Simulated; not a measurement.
**YOF, pressure series**

Consider YOF (space group R-3m, No. 166).

```
CELL_PARAMETERS angstrom
      1.90976     1.10260     6.37001
     -1.90976     1.10260     6.37001
      0.00000    -2.20520     6.37001
ATOMIC_POSITIONS crystal
  Y  0.74082 0.74082 0.74082
  Y  0.25918 0.25918 0.25918
  O  0.62181 0.62181 0.62181
  O  0.37819 0.37819 0.37819
  F  0.12992 0.12992 0.12992
  F  0.87008 0.87008 0.87008
```

Cell and atoms are relaxed at each pressure.

The values are results of PBE (PAW; 420 eV plane waves; spin-orbit coupling left out), not measurements.

| change | c/a ratio | lattice parameter a | band gap | width of the top valence band |
|---|---|---|---|---|
| base | 5.003 | 3.820 Å | 4.99 eV | 0.49 eV |
| pressure 0.9 GPa | 4.999 | 3.812 Å | 5.00 eV | 0.50 eV |
| pressure 2.1 GPa | 4.995 | (withheld) | 5.01 eV | 0.50 eV |
| pressure 4.5 GPa | 4.986 | 3.783 Å | 5.04 eV | 0.51 eV |
| pressure 9 GPa | 4.975 | 3.751 Å | 5.09 eV | 0.53 eV |
| pressure 15 GPa | 4.964 | 3.713 Å | 5.14 eV | 0.56 eV |
| pressure 22.5 GPa | 4.954 | (withheld) | 5.20 eV | 0.60 eV |
| pressure 30 GPa | (withheld) | 3.636 Å | 5.25 eV | 0.64 eV |

Task: Complete the table.

Result: 
- pressure 2.1 GPa, lattice parameter a: 3.802 Å
- pressure 22.5 GPa, lattice parameter a: 3.672 Å
- pressure 30 GPa, c/a ratio: 4.946

Load acts through the strain it causes; cell and atoms are relaxed under it. Whether these cells are dynamically stable was not tested. Competing high-pressure phases were not computed.
